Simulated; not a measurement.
## Worked sum: energy of one B2O3 polymorph against two others

We look at the energy of one hypothetical B2O3 polymorph against a 3:1 combination of two others. Reaction: 3/4 B2O3 (P-62c, 30-atom cell) + 1/4 B2O3 (P-62c, 10-atom cell) → B2O3 (P-6). Negative: the products are lower in energy. The value is per atom of the right-hand side.

B2O3 (P-6), 20 atoms in the cell; this is a structure built by hand that this text hasn't matched to a measured one. Conventional cell: a = b = 6.6553 Å, c = 6.1399 Å, α = β = 90.00°, γ = 120.00°.

B2O3 (P-62c), 30 atoms in the cell; this is a structure built by hand that this text hasn't matched to a measured one. Conventional cell: a = 8.8193 Å, b = 8.8193 Å, c = 6.6268 Å, α = 90.00°, β = 90.00°, γ = 120.00°.

B2O3 (P-62c), 10 atoms in the cell; this is a structure built by hand that this text hasn't matched to a measured one. Conventional cell: a = b = 4.388 Å, c = 6.668 Å, α = β = 90.00°, γ = 120.00°.

Method: PAW, neutral cells at 0 K with nuclei at rest, on structures from PBE+D3(BJ). The program runs with its default PAW set. Other levels take these structures. The lattices are those relaxed with PBE+D3(BJ), so at other levels the solids can be strained. Larger cells are relaxed from a start prepared with the learned potential CHGNet, on a coarser mesh till forces fall under 0.03 eV/Å, which some starts already meet. A dispersion term (D3(BJ), or D4 for r2SCAN) was computed beside these levels and is taken off wherever the name lacks it.

Total energies of the cells in eV, at zero smearing width. They compare only within one column; the weights balance every element. As all three cells have the same composition, other ratios of the two P-62c polymorphs would balance too; this one takes one cell of each.

| cell | atoms | weight | PBE |
|---|---|---|---|
| B2O3 (P-6) | 20 | +2 | -8074.35029 |
| B2O3 (P-62c) | 30 | −1 | -12111.66972 |
| B2O3 (P-62c) | 10 | −1 | -4036.91710 |

PBE: 2 × (-8074.35029) − (-12111.66972) − (-4036.91710) = -0.114 eV; dividing by 40 atoms gives -3 meV/atom.
